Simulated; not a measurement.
## HfO2: alloy series

Base system: HfO2 (space group P4_2/nmc, No. 137; a = 3.5768 Å, c = 5.2026 Å).

The other end (x = 1) is ZrO$_{2}$ (space group P4_2/nmc, No. 137): 11.30 Å³/atom, gap 4.60 eV; this end may not be an ambient phase.

Zr replaces a fraction x of Hf; each row is one arrangement (x, atoms in the cell, starting space group or random), fully relaxed.

All numbers come from an electronic-structure code, r2SCAN, PAW, cutoff 500 eV, no SOC.

Candidates:
(a) x(Zr) = 0.5, 12 atoms, P2_1/m (arrangement A)
(b) x(Zr) = 0.25, 12 atoms, Pmm2
(c) x(Zr) = 0.5, 12 atoms, Pban
(d) x(Zr) = 0.75, 12 atoms, P-4m2

Base values:

| Item | Result |
|---|---|
| Band gap | 5.27 eV |

Task: Order them by band gap, lowest first.

Result: (d) x(Zr) = 0.75, 12 atoms, P-4m2 (4.69 eV), (a) x(Zr) = 0.5, 12 atoms, P2_1/m (arrangement A) (4.82 eV), (c) x(Zr) = 0.5, 12 atoms, Pban (4.85 eV), (b) x(Zr) = 0.25, 12 atoms, Pmm2 (5.02 eV)

These are small ordered cells, not random alloys; other orderings at the same x differ. With Hf present, leaving out spin-orbit coupling can change the band edges. No phonon test of stability was made. This is not the structure that HfO2 has at room temperature and ambient pressure. This is not the structure that ZrO2 has at room temperature and ambient pressure.
